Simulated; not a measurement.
## A computed series for TaC: response to strain

The parent structure is TaC in the rock salt structure (space group Fm-3m, No. 225; a = 4.463 Å; relaxed with 0.1 eV smearing). Axes: x, y, z lie along the cube axes.

Strains are applied to the cell and any free atomic positions relax; under biaxial strain the out-of-plane vector relaxes too.

Level of theory: r2SCAN (plane waves to 500 eV, PAW, scalar-relativistic without spin-orbit coupling), earlier PAW set.

Candidates:
(a) uniaxial strain ε_zz = −4.29 %
(b) isotropic strain +5.07 %
(c) tensor shear ε_xy = −0.62 %
(d) biaxial strain −0.66 %, plane normal [001], relaxed out of plane
(e) isotropic strain +1.74 %

Notes on the quantities. energy relative to the base: free energy F.

Question: Order them by energy relative to the base, lowest first.

Answer: (c) tensor shear ε_xy = −0.62 % (+1.0 meV/atom), (d) biaxial strain −0.66 %, plane normal [001], relaxed out of plane (+2.6 meV/atom), (e) isotropic strain +1.74 % (+30 meV/atom), (a) uniaxial strain ε_zz = −4.29 % (+56 meV/atom), (b) isotropic strain +5.07 % (+0.232 eV/atom)

No phonon test of stability was made. All final runs are without spin polarisation. An odd electron count without spin: TaC.

The program is a first-principles code.
